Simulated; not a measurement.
# Formation energies phosphides, arsenides and antimonides

Each is the energy of the compound less that of its elements in their usual solids (graphite, black P, α-B, solid Br, I and Hg) or diatomic gases, per atom. Values in eV/atom.

All numbers come from an electronic-structure code, plane waves with PAW, the program's default PAW set, cutoff 420 eV, 500 eV for r2SCAN. The structures are at rest with PBE+D3(BJ); other levels are single points on them. Neutral cells; Fermi-Dirac smearing of at most 0.10 eV in the solids, energies taken to zero width. The lattices are those relaxed with PBE+D3(BJ), so at other levels the solids can be strained, which adds to the spread. A dispersion term (D3(BJ), or D4 for r2SCAN) was computed beside these levels and is taken off wherever the name lacks it. The PAW files were made for PBE and serve at the other functionals too. Space groups of crystals are read within 0.01 Å. Nuclei at rest; no vibrational terms. Cells are local rest points, mostly with their start's symmetry. Spin-orbit coupling is left out. † marks rows with a model cell or a structure that isn't matched here to a measured phase.

```csv
system,PBE,PBE+D3(BJ),r2SCAN,r2SCAN+D4,PBEsol
InP (CsCl type) †,0.35,0.31,0.36,0.35,0.31
CuP4 (Pnnm); no spin †,0.02,-0.01,0.03,0.02,-0.01
GaSb (CsCl type) †,0.14,0.10,0.27,0.25,0.11
GaSb (rock salt) †,0.05,0.03,0.06,0.06,0.03
```

Over these rows alone:
- PBE+D3(BJ) less PBE: mean -0.03, median -0.03, from -0.04 to -0.02 eV/atom.
- r2SCAN less PBE: mean 0.04, median 0.02, from 0.01 to 0.13 eV/atom.
- r2SCAN+D4 less PBE: mean 0.03, median 0.01, from 0.00 to 0.12 eV/atom.
- PBEsol less PBE: mean -0.03, median -0.03, from -0.04 to -0.02 eV/atom.

The four rows are a draw from the systems computed at all these levels, not a survey.
